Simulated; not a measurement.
**K2S: pressure series**

The parent structure is K2S in the anti-fluorite structure (space group Fm-3m, No. 225).

```xyz
3
Lattice="0.0000 3.7310 3.7310 3.7310 0.0000 3.7310 3.7310 3.7310 0.0000" Properties=species:S:1:pos:R:3 pbc="T T T"
K      1.8655     1.8655     1.8655
K      5.5965     5.5965     5.5965
S      0.0000     0.0000     0.0000
```

Cell and atoms are relaxed at each pressure.

The values are results of plane-wave PAW DFT at the PBE level (unnamed code 420 eV), no SOC, not measurements.

```csv
pressure (GPa),volume per atom (Å³/atom)
-2,40.306
-1,36.873
0,34.624
0.3,34.086
0.7,33.423
1.5,32.262
3,?
7.5,27.195
10,25.909
```

Task: Fit the third-order Birch–Murnaghan form P(V) = (3B₀/2)[(V₀/V)^(7/3) − (V₀/V)^(5/3)]·[1 + (3/4)(B₀′ − 4)((V₀/V)^(2/3) − 1)] (squares taken in P) to the rows shown and predict the withheld row.

Result: Least squares on the printed values gives V₀ = 34.627 Å³/atom, B₀ = 18.3 GPa, B₀′ = 4.3; this predicts 30.559 Å³/atom, and the run gives 30.570 Å³/atom, 0.011 higher.

Load acts through the strain it causes; cell and atoms are relaxed under it. Stability against distortions was not tested. No other phases were tried under pressure.
